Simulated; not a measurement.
Consider Be vacancy in Be2C (Fm-3m), charge state -2. These are PBE, PAW (plane waves to 420 eV) values and carry that method's errors.

Cell of 96 host sites held at the relaxed PBE lattice; a 2×2×2 k-point mesh shifted by half a step; Fermi-Dirac width 0.01 eV, spin-restricted; finite-size errors left in. Static, classical nuclei. The charge state is imposed; whether it is stable for some Fermi level was not computed. Forms of the defect that were not tried may lie lower.

The only route run: one Be atom jumps into the vacancy from a nearby Be site; the atom moves 1.83 Å along (0.00, 0.00, -0.42) of the unit cell; the moving atom starts with neighbours 4 Be at 2.16, Be at 2.33; 2 C at 1.82, 2 C at 1.98 Å and ends with 4 Be at 2.16, Be at 2.33; 2 C at 1.82, 2 C at 1.98 Å. Its barrier is 0.65 eV. The saddle point's order was not checked, and it lies on a symmetry element of the cell, where a band can be held. The defect has 6 equivalent sites to jump to, 2.16 Å away. Attempt frequency: take 10 THz as a typical guess.

Task: Estimate the defect's diffusion coefficient at 1200 K, how far it wanders in 1 s, and how much an error of 0.1 eV in the barrier would matter.

Result: kT = 0.1034 eV, so each jump happens at Γ = ν exp(−E/kT) = 1.0e13 × exp(−6.29) ≈ 1.9e+10 s⁻¹. For uncorrelated jumps in a cubic host D = z λ² Γ / 6 = 6 × (2.16e-8 cm)² × 1.9e+10 / 6 ≈ 8.9e-06 cm²/s. The root-mean-square distance is √(6Dt) ≈ 70 µm. An error of 0.1 eV changes D by a factor exp(0.1/kT) ≈ 2.6, and the distance by its square root. This is the isolated defect's own diffusivity; trapping, its concentration and zero-point motion are left out.
